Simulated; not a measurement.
Consider ScF3 in the ReO3 type structure (space group Pm-3m, No. 221; a = 4.020 Å). Axes: x, y, z lie along the cube axes.

Modification: the cell is stretched by 5.93 % along y with no lateral relaxation; the atoms relax in the strained cell.

Levels (PAW): PBEsol (420 eV, without spin-orbit coupling); r2SCAN (500 eV, scalar-relativistic without spin-orbit coupling).

The geometry is relaxed with PBEsol.

| Quantity | Result |
|---|---|
| PBEsol pressure | -4.33 GPa |
| PBEsol width of the top valence band | 0.61 eV |
| PBEsol lowest conduction level above the VBM at special points | Γ 5.77 eV; Z 5.79 eV; X 5.84 eV; R 6.46 eV |

Question: What does r2SCAN give at this geometry for the pressure, width of the top valence band and lowest conduction level above the VBM at special points?

Answer: The pressure increases by 0.48 GPa, from -4.33 GPa to -3.85 GPa; the width of the top valence band decreases by 0.03 eV to 0.58 eV; the lowest conduction level above the VBM at special points goes from Γ 5.77 eV; Z 5.79 eV; X 5.84 eV; R 6.46 eV to Γ 6.51 eV; Z 6.53 eV; X 6.56 eV; R 7.15 eV.

Single points use the geometry relaxed with PBEsol. Their cutoffs differ, which shifts pressures a little. The levels and masses belong to the bands next to the band gap. No phonon test of stability was made. The base started in R32 and relaxed to Pm-3m at this level. The final runs are not spin-polarised. k-point labels follow each cell's own Brillouin zone.
